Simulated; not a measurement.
Cubic perovskite BaZrO₃, relaxed (plane waves) with several semilocal functionals. Each gives its own volume and its own bulk modulus:

```csv
level,V0 (Å³/atom),bulk modulus (GPa),ln V0,ln B0
LDA,14.268,175.2,2.6580,5.1659
r²SCAN,14.871,163.3,2.6994,5.0956
PBE,15.107,149.6,2.7152,5.0080
```

Problem. Fit a straight line to ln B0 against ln V0. What does it predict for PBEsol, whose volume is 14.613 Å³/atom?

Solution. With x = ln V0 and y = ln B0: means 2.69087 and 5.08983; Σ(Δx Δy) = -0.004442, Σ(Δx²) = 0.001745, so the slope is -2.55. At x = 2.6819 the line gives y = 5.08983 + (-2.55) × (2.6819 − 2.69087) = 5.1127, or 166.1 GPa. The run with PBEsol gives 163.0 GPa, -1.9 % from the line. The rows used scatter about it by up to 2.8 %, while the largest value lies 17 % above the smallest. For comparison, PBE's own equation of state has B′ = 4.4, the slope −d ln B/d ln V at a fixed functional; the two needn't agree, since functionals also differ at one volume.

Measured: 189 GPa (measured, temperature not stated, not corrected to a static lattice; as tabulated in Sepliarsky et al. (2023), arXiv:2212.03924).

The program's density-functional and Hartree–Fock values are scalar-relativistic unless marked +SOC, with PAW data made under PBE.

The program is a quantum-chemistry and plane-wave code.
